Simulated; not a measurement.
## Hypothetical P6_3/mmc GeS2: Ge → Re

Take GeS$_{2}$ in the 2H-MoS2 type structure (space group P6_3/mmc, No. 194; a = 3.428 Å, c = 10.622 Å; a hypothetical phase, not in the database extracts checked; layered, stacked along the Cartesian z axis) as the base.

It is then changed as follows: Re takes the place of Ge on all its sites, then cell and atoms are relaxed.

All numbers come from PBE-D3(BJ)/PAW, spin-orbit coupling left out, earlier PAW set. Settings: 17×17×4 k-points, 0.05 eV Fermi–Dirac smearing, for the changed cell.

| quantity | base | changed | shift |
|---|---|---|---|
| density | 4.20 g/cm³ | 8.30 g/cm³ | +4.10 g/cm³ |
| c/a ratio | 3.099 | 3.852 | +0.7535 |
| space group | P6_3/mmc (No. 194) | P6_3/mmc (No. 194) | – |
| shortest interatomic distance | 2.502 Å | 2.400 Å | -0.102 Å |
| band gap | zero | zero | – |

Final structure:

```xyz
6
Lattice="3.1081 0.0000 0.0000 -1.5541 2.6917 0.0000 0.0000 0.0000 11.9740" Properties=species:S:1:pos:R:3 pbc="T T T"
Re     0.0000     1.7945     2.9935
Re     1.5541     0.8972     8.9805
S      0.0000     1.7945     7.3865
S      1.5541     0.8972     1.3995
S      1.5541     0.8972     4.5875
S      0.0000     1.7945    10.5745
```

Stability against distortions was not tested. As relaxed here, ReS2 is a hypothetical phase, not in the database extracts checked. All final runs are without spin polarisation. The cell of ReS2 changed shape markedly on relaxing, but it keeps the parent's space group and layered structure type, with six S around each Re. ReS2 has a high density of states at the Fermi level and may be magnetic at this level.
